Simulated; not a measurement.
MgO₂H₂ (P-3m1, No. 164) was calculated with G0W0@PBEsol (plane waves, hard PAW, contour deformation).

The cell has the measured lattice parameters. Conventional cell: a = 3.1420 Å, b = 3.1420 Å, c = 4.7660 Å, α = 90.00°, β = 90.00°, γ = 120.00°.

One run with a 9×9×4 mesh, response cutoff 100 eV and 170 empty bands, not extrapolated in mesh or basis; no spin–orbit coupling.

Highest filled and lowest empty level by k point (fractions of the reciprocal vectors of the cell (3.142 0.000 0.000) (-1.571 2.721 0.000) (0.000 0.000 4.766) Å; eV from the valence maximum of each method):

```
k                 PBEsol filled  PBEsol empty  QP filled  QP empty
----------------  -------------  ------------  ---------  --------
0 0 0                      0.00          4.07       0.00      6.86
0 0.111 -0.25             -0.12          5.23      -0.15      8.15
0 0.222 0                 -0.11          5.68      -0.13      8.66
0 0.444 0                 -0.27          7.75      -0.33     10.89
0.111 0.111 0.25          -0.23          5.83        [?]       [?]
0.111 0.333 0             -0.42          7.49        [?]       [?]
0.111 0.444 -0.5          -0.78          8.34      -0.93     11.42
0.222 0.333 0.25          -1.01          8.46      -1.18     11.68
```

Task: Estimate the withheld levels to about 0.1 eV.

Result: 
- 0.111 0.111 0.25, QP filled: -0.28
- 0.111 0.111 0.25, QP empty: 8.84
- 0.111 0.333 0, QP filled: -0.50
- 0.111 0.333 0, QP empty: 10.64

Note: cell and atoms aren't relaxed at this level.

The program is a code for electronic structure.
